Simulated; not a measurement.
Defect migration in bcc Nb: Si-vacancy pair (Si on one host Nb site, one Nb site vacant), neutral cell. The step: direct exchange of Si with the vacancy (Si-vacancy distance between ideal sites 2.87 Å throughout); the atom moves 2.60 Å along (0.46, 0.46, 0.44) of the unit cell; the moving atom starts with neighbours Nb at 2.83, 3 Nb at 2.84, 2 Nb at 2.87, Nb at 2.94, Nb at 2.97, 2 Nb at 3.08, 2 Nb at 3.37 Å and ends with Nb at 2.83, 3 Nb at 2.84, 2 Nb at 2.87, Nb at 2.94, Nb at 2.97, 2 Nb at 3.08, 2 Nb at 3.37 Å. A PBE band (plane-wave PAW, a 2×2×3 k-point mesh shifted by half a step, 36 host sites, 22 SCF runs with any check of the saddle's order, static, no finite-size correction) gives a forward barrier of 0.58 eV. The saddle point's order was not checked, and it lies on a symmetry element of the cell, where a band can be held. Forms of the defect that were not tried may lie lower.

Single points at the band's start and saddle point can refine it. Rough cost of one point, in units of the band's mean SCF on the same machine:

| Level | Cost of one point |
|---|---|
| PBE, a 3×3×4 k-point mesh shifted by half a step | about 3 |
| r2SCAN at 500 eV, a 2×2×3 k-point mesh shifted by half a step | about 3 |

Q: Which of these move the barrier by more than 0.1 eV, and how far does each move it?

A: PBE, a 3×3×4 k-point mesh shifted by half a step: -0.01 eV; r2SCAN at 500 eV, a 2×2×3 k-point mesh shifted by half a step: +0.13 eV. Each functional is compared with PBE at the same k-points.

The program is an electronic-structure code.
